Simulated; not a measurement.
Data:

```xyz
5
Lattice="3.7669 -0.0059 0.0000 -0.0059 3.7669 0.0000 0.0000 0.0000 3.7751" Properties=species:S:1:pos:R:3 pbc="T T T"
La     1.8805     1.8805     1.8875
Al     0.0000     0.0000     0.0000
O     -0.0029     1.8835     0.0000
O      1.8835    -0.0029     0.0000
O      0.0000     0.0000     1.8875
```

These are PBEsol with spin-orbit coupling, rigid bands (plane waves, PAW) values and carry that method's errors. Condition of this run: uniaxial stress along [110] of 1 GPa (compression positive) (the target of the relaxation). Cell: the cubic perovskite phase of LaAlO3, without octahedral tilts (at 300 K the real crystal is rhombohedral, with tilts); cell and atoms relaxed with PBEsol, then loaded as said.

Predict the hole conductivity mass (n e² τ/σ) at 300 K, by direction if it differs.

1.38 (x), 1.38 (y), 2.1 (z) mₑ.

What conductivity effective mass do dilute electrons have at 300 K?

0.59 (x), 0.59 (y), 0.51 (z) mₑ.

And the band gap?

3.42 eV at this level; semilocal functionals usually fall short of the measured gap.

Rigid bands, one relaxation time for all states, no polarons.
